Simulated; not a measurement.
**SnO2, response to strain**

The parent structure is SnO$_{2}$ in the rutile structure (space group P4_2/mnm, No. 136; a = 4.769 Å, c = 3.212 Å). Axes: x, y, z lie along a, b, c of the conventional cell.

Strains are applied to the cell and any free atomic positions relax.

Calculations: PBEsol, spin-orbit coupling left out.

Notes on the quantities. pressure: mean of the normal stresses, compression positive; energy relative to the base: free energy F.

```
change                       band gap  pressure  energy relative to the base  volume per atom
---------------------------  --------  --------  ---------------------------  ---------------
base                          0.92 eV  0.00 GPa                   0 meV/atom         12.18 Å³
tensor shear ε_xz = +2.00 %   0.91 eV  0.11 GPa                +5.4 meV/atom         12.17 Å³
tensor shear ε_xz = +1.67 %   0.91 eV  0.08 GPa                +3.8 meV/atom         12.17 Å³
tensor shear ε_xz = +1.00 %   0.92 eV  0.03 GPa                +1.3 meV/atom         12.17 Å³
tensor shear ε_xz = +0.67 %   0.92 eV  0.02 GPa                +0.6 meV/atom         12.18 Å³
tensor shear ε_xz = +0.33 %   0.92 eV  0.01 GPa                +0.1 meV/atom         12.18 Å³
tensor shear ε_xz = +1.33 %   0.91 eV  0.05 GPa                +2.4 meV/atom         12.17 Å³
```

No phonon test of stability was made.
